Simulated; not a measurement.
Start of a relaxation of SnS2 on HfS2 (HfS2 octahedral (1T); SnS2 octahedral (1T); facing atoms over hollows or bridges; layers strained to one cell):

```xyz
6
Lattice="3.6177 0.0000 0.0000 -1.8089 3.1330 0.0000 0.0000 0.0000 26.9600" Properties=species:S:1:pos:R:3 pbc="T T T"
S      1.8089     1.0443     9.0000
Hf     0.0000     0.0000    10.4500
S      0.0000     2.0887    11.9000
S      0.0000     0.0000    15.0000
Sn     0.0000     2.0887    16.4800
S      1.8089     1.0443    17.9600
```

Calculation: PBE (plane waves to 420 eV, PAW). Scalar-relativistic, without spin–orbit coupling. Its k-point mesh 9×9×1, Fermi–Dirac width 0.01 eV. A dipole correction is on.

Without a dispersion term the force test is met over a range of spacings. Held fixed: the whole cell; free forces relaxed under 0.012 eV/Å.

Q: What does it relax into, and how much energy is released?

A: The energy falls by 0.048 eV, and the end has space group P3m1, which the start had and the run cannot lower; the largest move of an atom within the cell is 0.555 Å (S6).

```xyz
6
Lattice="3.6177 0.0000 0.0000 -1.8089 3.1330 0.0000 0.0000 0.0000 26.9600" Properties=species:S:1:pos:R:3 pbc="T T T"
S      1.8089     1.0443     8.4603
Hf     0.0000     0.0000     9.9219
S      0.0000     2.0887    11.3837
S      0.0000     0.0000    15.5010
Sn     0.0000     2.0887    17.0080
S      1.8089     1.0443    18.5150
```
